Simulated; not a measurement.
A bare W wire along [100], 21 atoms a period, off equilibrium:

```yaml
crystal:
  lattice:
    - [21.00000, 0.00000, 0.00000]
    - [0.00000, 21.00000, 0.00000]
    - [0.00000, 0.00000, 3.17000]
  atoms:
    - { symbol: W, position: [0.27357, 0.42452, 0.50000] }
    - { symbol: W, position: [0.27357, 0.57548, 0.50000] }
    - { symbol: W, position: [0.34905, 0.34905, 0.00000] }
    - { symbol: W, position: [0.34905, 0.50000, 0.00000] }
    - { symbol: W, position: [0.34905, 0.65095, 0.00000] }
    - { symbol: W, position: [0.42452, 0.27357, 0.50000] }
    - { symbol: W, position: [0.42452, 0.42452, 0.50000] }
    - { symbol: W, position: [0.42452, 0.57548, 0.50000] }
    - { symbol: W, position: [0.42452, 0.72643, 0.50000] }
    - { symbol: W, position: [0.50000, 0.34905, 0.00000] }
    - { symbol: W, position: [0.50000, 0.50000, 0.00000] }
    - { symbol: W, position: [0.50000, 0.65095, 0.00000] }
    - { symbol: W, position: [0.57548, 0.27357, 0.50000] }
    - { symbol: W, position: [0.57548, 0.42452, 0.50000] }
    - { symbol: W, position: [0.57548, 0.57548, 0.50000] }
    - { symbol: W, position: [0.57548, 0.72643, 0.50000] }
    - { symbol: W, position: [0.65095, 0.34905, 0.00000] }
    - { symbol: W, position: [0.65095, 0.50000, 0.00000] }
    - { symbol: W, position: [0.65095, 0.65095, 0.00000] }
    - { symbol: W, position: [0.72643, 0.42452, 0.50000] }
    - { symbol: W, position: [0.72643, 0.57548, 0.50000] }
```

Computed with PBE (plane waves to 420 eV, PAW). Mesh 1×1×20. No spin polarisation, so a magnetic state wasn't tested. It repeats along c; a and b span vacuum. An idealised model, cut from the bulk lattice. Values not marked SOC lack spin–orbit coupling. Fermi–Dirac width 0.05 eV.

Problem. What forces act on the atoms (eV/Å, in the order given)?

Solution. 
| atom | Fx | Fy | Fz |
|---|---|---|---|
| W1 | 2.173 | 0.256 | 0.000 |
| W2 | 2.173 | -0.256 | 0.000 |
| W3 | 0.154 | 0.154 | 0.000 |
| W4 | -1.763 | 0.000 | 0.000 |
| W5 | 0.154 | -0.154 | 0.000 |
| W6 | 0.256 | 2.173 | 0.000 |
| W7 | -0.350 | -0.350 | 0.000 |
| W8 | -0.350 | 0.350 | 0.000 |
| W9 | 0.256 | -2.173 | 0.000 |
| W10 | 0.000 | -1.763 | 0.000 |
| W11 | 0.000 | 0.000 | 0.000 |
| W12 | 0.000 | 1.763 | 0.000 |
| W13 | -0.256 | 2.173 | 0.000 |
| W14 | 0.350 | -0.350 | 0.000 |
| W15 | 0.350 | 0.350 | 0.000 |
| W16 | -0.256 | -2.173 | 0.000 |
| W17 | -0.154 | 0.154 | 0.000 |
| W18 | 1.763 | 0.000 | 0.000 |
| W19 | -0.154 | -0.154 | 0.000 |
| W20 | -2.173 | 0.256 | 0.000 |
| W21 | -2.173 | -0.256 | 0.000 |
